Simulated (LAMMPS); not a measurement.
Molecular dynamics of CdSe (zinc blende) with 50 % of Cd sites Hg, 4096 atoms, at 890 K and 0 GPa, heated as the crystal.

Model: classical MD, pair style sw, file CdTeZnSeHgS0.sw; code LAMMPS.

| r (Å) | g(r), Cd-Se | g(r), Hg-Se |
|---|---|---|
| 2.180 | 0.000 | 0.000 |
| 2.220 | 0.001 | 0.000 |
| 2.260 | 0.006 | 0.000 |
| 2.300 | 0.040 | 0.014 |
| 2.340 | 0.106 | 0.081 |
| 2.380 | 0.358 | 0.279 |
| 2.420 | 1.05 | 0.801 |
| 2.460 | 2.23 | 2.00 |
| 2.500 | 4.33 | 3.73 |
| 2.540 | 6.67 | 5.97 |
| 2.580 | 8.68 | 7.92 |
| 2.620 | 9.42 | 9.15 |
| 2.660 | 9.32 | 9.15 |
| 2.700 | 7.83 | 8.09 |
| 2.740 | 5.92 | 6.27 |
| 2.780 | 3.92 | 4.38 |
| 2.820 | 2.29 | 2.81 |
| 2.860 | 1.32 | 1.65 |
| 2.900 | 0.623 | 0.886 |
| 2.940 | 0.306 | 0.459 |
| 2.980 | 0.155 | 0.229 |
| 3.020 | 0.046 | 0.088 |
| 3.060 | 0.016 | 0.052 |
| 3.100 | 0.009 | 0.019 |
| 3.140 | 0.002 | 0.010 |
| 3.180 | 0.002 | 0.004 |
| 3.220 | 0.000 | 0.000 |
| 3.260 | 0.000 | 0.001 |
| 3.300 | 0.000 | 0.000 |
| 3.340 | 0.000 | 0.000 |
| 3.380 | 0.000 | 0.002 |
| 3.420 | 0.000 | 0.000 |
| 3.460 | 0.000 | 0.000 |
| 3.500 | 0.000 | 0.000 |
| 3.540 | 0.000 | 0.000 |
| 3.580 | 0.000 | 0.000 |
| 3.620 | 0.000 | 0.000 |
| 3.660 | 0.000 | 0.000 |
| 3.700 | 0.000 | 0.000 |
| 3.740 | 0.000 | 0.000 |
| 3.780 | 0.000 | 0.000 |
| 3.820 | 0.000 | 0.000 |
| 3.860 | 0.000 | 0.000 |
| 3.900 | 0.000 | 0.000 |
| 3.940 | 0.000 | 0.000 |
| 3.980 | 0.000 | 0.000 |
| 4.020 | 0.000 | 0.000 |
| 4.060 | 0.000 | 0.000 |
| 4.100 | 0.001 | 0.000 |
| 4.140 | 0.001 | 0.002 |
| 4.180 | 0.000 | 0.003 |
| 4.220 | 0.004 | 0.007 |
| 4.260 | 0.005 | 0.011 |
| 4.300 | 0.008 | 0.015 |
| 4.340 | 0.014 | 0.027 |
| 4.380 | 0.022 | 0.046 |
| 4.420 | 0.055 | 0.081 |
| 4.460 | 0.081 | 0.106 |
| 4.500 | 0.129 | 0.172 |
| 4.540 | 0.213 | 0.261 |
| 4.580 | 0.315 | 0.397 |
| 4.620 | 0.440 | 0.598 |
| 4.660 | 0.673 | 0.805 |
| 4.700 | 0.980 | 1.09 |
| 4.740 | 1.27 | 1.42 |
| 4.780 | 1.71 | 1.81 |
| 4.820 | 2.18 | 2.17 |
| 4.860 | 2.68 | 2.62 |
| 4.900 | 3.15 | 2.99 |
| 4.940 | 3.54 | 3.37 |
| 4.980 | 3.82 | 3.65 |
| 5.020 | 4.01 | 3.87 |
| 5.060 | 4.04 | 3.92 |
| 5.100 | 4.01 | 3.72 |
| 5.140 | 3.75 | 3.50 |
| 5.180 | 3.40 | 3.21 |
| 5.220 | 2.91 | 2.90 |
| 5.260 | 2.51 | 2.43 |
| 5.300 | 2.03 | 2.02 |
| 5.340 | 1.57 | 1.62 |
| 5.380 | 1.15 | 1.26 |
| 5.420 | 0.823 | 0.952 |
| 5.460 | 0.569 | 0.669 |
| 5.500 | 0.383 | 0.485 |
| 5.540 | 0.246 | 0.323 |
| 5.580 | 0.154 | 0.223 |
| 5.620 | 0.095 | 0.119 |
| 5.660 | 0.050 | 0.085 |
| 5.700 | 0.029 | 0.051 |
| 5.740 | 0.016 | 0.030 |
| 5.780 | 0.009 | 0.016 |
| 5.820 | 0.005 | 0.013 |
| 5.860 | 0.002 | 0.008 |
| 5.900 | 0.004 | 0.007 |
| 5.940 | 0.005 | 0.011 |
| 5.980 | 0.012 | 0.017 |
| 6.020 | 0.020 | 0.028 |
| 6.060 | 0.026 | 0.050 |
| 6.100 | 0.059 | 0.078 |
| 6.140 | 0.093 | 0.125 |
| 6.180 | 0.154 | 0.189 |
| 6.220 | 0.239 | 0.284 |
| 6.260 | 0.378 | 0.419 |

Main features:
- state found: crystal; no diffusion seen in 30 ps
- first peak of g(r), Cd-Se: 2.63 Å, height 9.4
- coordination number of Cd by Se: 4.00 (counted to 3.62 Å)
- coordination number of Se by Cd: 2.00 (counted to 3.62 Å)
- first peak of g(r), Hg-Se: 2.64 Å, height 9.2

Caution: the random arrangement on this lattice is imposed, and need not be a phase that exists in equilibrium. Caution: a run this short can hold a crystal over, or a liquid under, the potential's melting point.
